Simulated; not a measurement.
```
CELL_PARAMETERS angstrom
      3.88544     0.00000     0.00000
     -1.94272     3.36489     0.00000
      0.00000     0.00000    28.72423
ATOMIC_POSITIONS crystal
  Ga 0.00000 0.00000 0.00048
  P  0.00000 0.00000 0.08383
  Ga 0.66667 0.33333 0.11165
  P  0.66667 0.33333 0.19458
  Ga 0.33333 0.66667 0.22235
  P  0.33333 0.66667 0.30533
  Ga 0.00000 0.00000 0.33311
  P  0.00000 0.00000 0.41605
  Ga 0.66667 0.33333 0.44399
  P  0.66667 0.33333 0.52735
  Ga 0.00000 0.00000 0.55533
  P  0.00000 0.00000 0.63862
  Ga 0.66667 0.33333 0.66661
  P  0.66667 0.33333 0.74992
  Ga 0.00000 0.00000 0.77790
  P  0.00000 0.00000 0.86121
  Ga 0.66667 0.33333 0.88919
  P  0.66667 0.33333 0.97250
```

Level of theory: PBE (plane waves to 420 eV, PAW). Spin–orbit coupling is left out; PBE gaps are too small against experiment. Its k-point mesh 9×9×2, Fermi–Dirac width 0.01 eV.

Problem. Which polytype is this, and how does it compare with the cubic form?

Solution. GaP 9H (hccchhhhh), stacking ACBACACAC, hexagonality 67 %, space group P3m1 (a stacking that need not occur in nature); +6.1 meV/atom against 3C, layer spacing over a = 0.8214 (ideal 0.8165).
